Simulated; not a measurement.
Consider a (11-20) superlattice of 7 layers of GaAs and 7 of ZnSe (both in the wurtzite type), in-plane lattice that of GaAs; the cell holds Ga14As14Zn14Se14 (GaAs and ZnSe held in this type, which need not be the stable form). Offsets are the edge of ZnSe less that of GaAs.

Methods: PBE (plane waves to 420 eV, PAW); HSE06 (plane waves to 420 eV, PAW). Geometries and values that name no level are of the first. No spin–orbit coupling; PBE gaps are too small against experiment. Its k-point mesh 5×5×1, Fermi–Dirac width 0.01 eV. HSE06 ran on meshes of its own (3×3×5); its edges and gaps are taken over the mesh and over extra points off it, mostly where PBE has its edges.

Problem. Predict its period, gap and band alignment.

Solution. 
| Item | Value |
|---|---|
| period | 28.35 Å |
| in-plane lattice vector | 7.013 Å |
| strain of bulk ZnSe held on this lattice, in plane and along the normal | +0.03 and +0.41 %, then -0.16 % |
| PBE gap of the superlattice over the mesh and listed points off it | 0.38 eV |
| valence offset, ZnSe less GaAs (PBE) | -0.80 eV |
| valence offset, ZnSe less GaAs (HSE06 edges on the PBE line-up) | -1.05 eV |
